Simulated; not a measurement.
Ga(N,As) alloys, wurtzite start, 32-atom cells

Cells and atoms relaxed. Order is of the mixed sites (0 random, negative unlike neighbours favoured); cells of high symmetry are ordered arrangements. Sheared cells and those that changed their type are left out. Enthalpies are against end members in the wurtzite type. The wurtzite type need not be the stable form of GaAs, so that mixing against the stable forms can cost more.

These are PBE (plane waves to 420 eV, PAW) values and carry that method's errors. No spin–orbit coupling; PBE gaps are too small against experiment.

| site fractions | space group | order in the first shell | volume (Å³/atom) | mixing enthalpy (meV a site of the first mixed sublattice) | PBE gap (eV) |
|---|---|---|---|---|---|
| (1) N 0.812, As 0.188 | Cm | -0.03 | 13.61 | 419 | 0.00 |
| (2) N 0.812, As 0.188 | Cm | -0.03 | 13.62 | 420 | 0.00 |
| (3) N 0.875, As 0.125 | Cm | -0.05 | 12.97 | 332 | 0.06 |
| (4) N 0.938, As 0.062 | P3m1 | -0.07 | [?] | 186 | 0.42 |

**Question.** Complete the blanks.

**Answer.** 
- (4) N 0.938, As 0.062, volume (Å³/atom): 12.36
